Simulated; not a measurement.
Results of rVV10 (PAW) for cubic perovskite TlMnCl₃.

Settings: plane-wave cutoff 520 eV, 8×8×8 k mesh, Fermi–Dirac smearing 0.01 eV, spin-polarised start, scalar-relativistic PAW data made under PBE.

Response to compression and expansion:

| V (Å³/atom) | P (GPa) | direct gap at Γ (eV) | smallest gap on the k mesh (eV) |
|---|---|---|---|
| 23.865 | 2.89 | 3.273 | 0.504 |
| 24.373 | 1.82 | 3.324 | 0.621 |
| 24.881 | 0.86 | 3.373 | 0.730 |
| 25.389 | 0.00 | 3.418 | 0.833 |
| 25.896 | -0.77 | 3.461 | 0.928 |
| 26.404 | -1.46 | 3.502 | 1.018 |
| 26.912 | -2.07 | 3.540 | 1.102 |

The fundamental gap (0.83 eV at the equilibrium volume, with added k points) lies elsewhere than Γ–Γ.

Note: the cell is ferromagnetic (5 μB per formula unit), an order that was assumed, not searched for or taken from measurement, and an antiferromagnetic order can have other gaps; the relaxation could not lower the start's symmetry, so the cell can be a saddle point above a distorted one.

Spin–orbit coupling is not included; with these elements it can move the gap by several tenths of an eV or more.
